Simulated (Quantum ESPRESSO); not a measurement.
## Quantum ESPRESSO run on IrRh₃ (I4/mmm, 4 atoms in the cell): self-consistent single point

Level of theory: LDA (PZ), GBRV 1.5 ultrasoft (LDA) pseudopotentials (plane waves; Quantum ESPRESSO 7.5).

The input file:

```fortran
&CONTROL
 calculation = 'scf',
 prefix = 'pwscf',
 outdir = './tmp/',
 pseudo_dir = './',
 tprnfor = .true.,
 tstress = .true.,
/
&SYSTEM
 ibrav = 0,
 nat = 4,
 ntyp = 2,
 ecutwfc = 40,
 ecutrho = 320,
 occupations = 'smearing',
 smearing = 'fermi-dirac',
 degauss = 0.0073499,
/
&ELECTRONS
 conv_thr = 1.0e-11,
/
ATOMIC_SPECIES
Ir   192.2170  ir_lda_v1.2.uspp.F.UPF
Rh   102.9055  rh_lda_v1.4.uspp.F.UPF
ATOMIC_POSITIONS {crystal}
Ir    0.0000000000    0.0000000000    0.0000000000
Rh    0.7500000000    0.2500000000    0.5000000000
Rh    0.2500000000    0.7500000000    0.5000000000
Rh    0.5000000000    0.5000000000    0.0000000000
K_POINTS {automatic}
6 6 6  0 0 0
CELL_PARAMETERS {bohr}
  -3.6141012134     3.6141012134     7.2394330691
   3.6141012134    -3.6141012134     7.2394330691
   3.6141012134     3.6141012134    -7.2394330691
```

The program printed (abridged):

```
     Message from routine setup:
     using ibrav=0 with symmetry is DISCOURAGED, use correct ibrav instead
     G-vector sticks info
     --------------------
     sticks:   dense  smooth     PW     G-vecs:    dense   smooth      PW
     Sum        1893     941    341                36513    12985    2849

     bravais-lattice index     =            0
     lattice parameter (alat)  =       8.8619  a.u.
     unit-cell volume          =     378.2380 (a.u.)^3
     number of atoms/cell      =            4
     number of atomic types    =            2
     number of electrons       =        60.00
     number of Kohn-Sham states=           36
     kinetic-energy cutoff     =      40.0000  Ry
     charge density cutoff     =     320.0000  Ry
     scf convergence threshold =      1.0E-11
     mixing beta               =       0.7000
     number of iterations used =            8  plain     mixing
     Exchange-correlation=  SLA  PZ   NOGX NOGC
                           (   1   1   0   0   0   0   0)

     crystal axes: (cart. coord. in units of alat)
               a(1) = (  -0.407826   0.407826   0.816919 )
               a(2) = (   0.407826  -0.407826   0.816919 )
               a(3) = (   0.407826   0.407826  -0.816919 )

     reciprocal axes: (cart. coord. in units 2 pi/alat)
               b(1) = (  0.000000  1.226014  0.612056 )
               b(2) = (  1.226014  0.000000  0.612056 )
               b(3) = (  1.226014  1.226014  0.000000 )

     ./ir_lda_v1.2.uspp.F.UPF
     Pseudo is Ultrasoft + core correction, Zval = 15.0
     Using radial grid of  983 points,  7 beta functions with:
     Q(r) pseudized with  8 coefficients,  rinner =    1.400   1.400   1.400
                                                       1.400   1.400

     ./rh_lda_v1.4.uspp.F.UPF
     Pseudo is Ultrasoft + core correction, Zval = 15.0
     Using radial grid of  969 points,  7 beta functions with:
     Q(r) pseudized with  8 coefficients,  rinner =    1.200   1.200   1.200
                                                       1.200   1.200

     atomic species   valence    mass     pseudopotential
     Ir               15.00   192.21700     Ir( 1.00)
     Rh               15.00   102.90550     Rh( 1.00)

     16 Sym. Ops., with inversion, found

   Cartesian axes

     site n.     atom                  positions (alat units)
         1        Ir     tau(   1) = (   0.0000000   0.0000000   0.0000000  )
         2        Rh     tau(   2) = (   0.0000000   0.4078257   0.4084594  )
         3        Rh     tau(   3) = (   0.4078257   0.0000000   0.4084594  )
         4        Rh     tau(   4) = (   0.0000000   0.0000000   0.8169188  )

     number of k points=    30  Fermi-Dirac smearing, width (Ry)=  0.0073
                       cart. coord. in units 2pi/alat
        k(    1) = (   0.0000000   0.0000000   0.0000000), wk =   0.0092593
        k(    2) = (   0.2043356   0.2043356   0.0000000), wk =   0.0370370
        k(    3) = (   0.4086713   0.4086713   0.0000000), wk =   0.0370370
   [... 27 lines left out ...]

     Dense  grid:    36513 G-vectors     FFT dimensions: (  54,  54,  54)

     Smooth grid:    12985 G-vectors     FFT dimensions: (  36,  36,  36)

     Initial potential from superposition of free atoms

     starting charge      57.9998, renormalised to      60.0000

     negative rho (up, down):  5.233E-01 0.000E+00

     Self-consistent Calculation

     iteration #  1     ecut=    40.00 Ry     beta= 0.70
     Davidson diagonalization with overlap
     ethr =  1.00E-02,  avg # of iterations =  2.0

     negative rho (up, down):  4.332E-01 0.000E+00

     total energy              =    -694.31678177 Ry
     estimated scf accuracy    <       3.30282109 Ry

     iteration #  2     ecut=    40.00 Ry     beta= 0.70
     Davidson diagonalization with overlap
     ethr =  5.50E-03,  avg # of iterations =  3.0

     negative rho (up, down):  4.746E-01 0.000E+00

     total energy              =    -694.31361053 Ry
     estimated scf accuracy    <       9.33908896 Ry

     iteration #  3     ecut=    40.00 Ry     beta= 0.70
     Davidson diagonalization with overlap
     ethr =  5.50E-03,  avg # of iterations =  2.0

     negative rho (up, down):  4.718E-01 0.000E+00

     total energy              =    -695.47800653 Ry
     estimated scf accuracy    <       2.76653512 Ry

   [... 10 blocks of this kind left out ...]

     iteration # 14     ecut=    40.00 Ry     beta= 0.70
     Davidson diagonalization with overlap
     ethr =  2.41E-12,  avg # of iterations =  2.4

     negative rho (up, down):  4.719E-01 0.000E+00

     total energy              =    -695.92133749 Ry
     estimated scf accuracy    <          3.4E-10 Ry

     iteration # 15     ecut=    40.00 Ry     beta= 0.70
     Davidson diagonalization with overlap
     ethr =  5.62E-13,  avg # of iterations =  1.4

     negative rho (up, down):  4.719E-01 0.000E+00

     End of self-consistent calculation

          k = 0.0000 0.0000 0.0000 (  1599 PWs)   bands (ev):

   -27.7363 -27.7177 -27.7177 -25.2456 -25.2130 -25.2130 -25.0347 -25.0310
   -25.0310 -24.8177 -24.8177 -24.7706  12.7937  15.0249  15.4118  16.2332
    16.5196  17.5432  17.5432  17.6589  17.6589  18.3830  18.4125  18.4125
    20.2513  20.3751  20.6004  20.6164  22.2509  22.4578  22.6960  22.6960
    22.9833  24.4176  30.6838  30.6838

          k = 0.2043 0.2043 0.0000 (  1610 PWs)   bands (ev):

   -27.7344 -27.7240 -27.7107 -25.2904 -25.1582 -25.1237 -25.1145 -25.0588
   -24.9516 -24.8988 -24.8137 -24.7839  13.5193  15.4611  15.9709  16.6989
    16.8891  16.9216  16.9404  17.9470  18.1476  18.2106  18.6704  18.7017
    20.0559  20.1845  20.2703  20.4934  20.6905  21.5418  21.9387  22.2526
    22.4153  27.2774  28.5096  28.7288

   [... 28 blocks of this kind left out ...]

     the Fermi energy is    21.5989 ev

!    total energy              =    -695.92133749 Ry
     estimated scf accuracy    <          2.2E-12 Ry
     smearing contrib. (-TS)   =      -0.01137075 Ry
     internal energy E=F+TS    =    -695.90996674 Ry

     The total energy is F=E-TS. E is the sum of the following terms:
     one-electron contribution =     -78.84971415 Ry
     hartree contribution      =      93.14309746 Ry
     xc contribution           =    -139.62707194 Ry
     ewald contribution        =    -570.57627812 Ry

     convergence has been achieved in  15 iterations

     negative rho (up, down):  4.719E-01 0.000E+00

     Forces acting on atoms (cartesian axes, Ry/au):

     atom    1 type  1   force =     0.00000000    0.00000000    0.00000000
   [... zero for the other atoms too ...]

     Total force =     0.000000     Total SCF correction =     0.000000

     negative rho (up, down):  4.719E-01 0.000E+00
          total   stress  (Ry/bohr**3)                   (kbar)     P=     -150.91
  -0.00101750   0.00000000   0.00000000         -149.68        0.00        0.00
   0.00000000  -0.00101750   0.00000000            0.00     -149.68        0.00
   0.00000000   0.00000000  -0.00104252            0.00        0.00     -153.36

   JOB DONE.
```

The run converged in 15 iterations.

The starting cell comes from a database of computed structures (which also holds hypothetical and non-ambient phases and stackings), without a prior relaxation at this level. Its lattice was rescaled by up to half a per cent. Spin polarisation is off. With a pressure of about -15 GPa the cell is away from its equilibrium volume at this level.

Cost on one core of a shared machine: roughly 80 s.
